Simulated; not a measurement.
# BeTe: response to strain

Start from BeTe in the zinc blende structure (space group F-43m, No. 216).

```
BeTe
1.0
    0.00000     2.83176     2.83176
    2.83176     0.00000     2.83176
    2.83176     2.83176     0.00000
Be Te
1 1
Cartesian
  0.00000   0.00000   0.00000
  1.41588   1.41588   1.41588
```

Cartesian axes are those of the cell as printed.

Strains are applied to the cell and any free atomic positions relax; under biaxial strain the out-of-plane vector relaxes too.

Method: PBE, PAW, cutoff 420 eV, no spin-orbit coupling.

Candidates:
(a) biaxial strain −1.00 %, plane normal [001], relaxed out of plane
(b) biaxial strain +2.50 %, plane normal [001], relaxed out of plane
(c) biaxial strain −2.50 %, plane normal [001], relaxed out of plane
(d) biaxial strain +0.50 %, plane normal [001], relaxed out of plane

### Question
Order them by out-of-plane strain, lowest first.

### Answer
(b) biaxial strain +2.50 %, plane normal [001], relaxed out of plane (-1.92 %), (d) biaxial strain +0.50 %, plane normal [001], relaxed out of plane (-0.37 %), (a) biaxial strain −1.00 %, plane normal [001], relaxed out of plane (+0.76 %), (c) biaxial strain −2.50 %, plane normal [001], relaxed out of plane (+1.86 %)

Stability against distortions was not tested.
